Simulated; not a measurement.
Consider a (10-10) superlattice of 4 layers of GaP and 4 of AlAs (both in the wurtzite type), in-plane lattice that of AlAs; the cell holds Ga8P8Al8As8 (GaP and AlAs held in this type, which need not be the stable form). Offsets are the edge of AlAs less that of GaP.

Values marked by level come from PBE (plane waves to 420 eV, PAW); HSE06 (plane waves to 420 eV, PAW). Geometries and values that name no level are of the first. Scalar-relativistic, without spin–orbit coupling; PBE gaps are too small against experiment. Its k-point mesh 6×4×1, Fermi–Dirac width 0.01 eV. HSE06 ran on meshes of its own (5×3×3); its edges and gaps are taken over the mesh and over extra points off it, mostly where PBE has its edges.

Q: Predict its period, gap and band alignment.

A: 
| Item | Result |
|---|---|
| period | 27.19 Å |
| in-plane lattice vector | 4.042 Å |
| strain of bulk GaP held on this lattice, in plane and along the normal | +4.12 and +3.86 %, then -1.83 % |
| PBE gap of the superlattice over the mesh and listed points off it | 1.14 eV |
| valence offset, AlAs less GaP (PBE) | -0.20 eV |
| valence offset, AlAs less GaP (HSE06 edges on the PBE line-up) | -0.22 eV |
| conduction offset, AlAs less GaP (HSE06 edges on the PBE line-up) | +0.48 eV |
| alignment (HSE06 edges on the PBE line-up) | type I (straddling) |
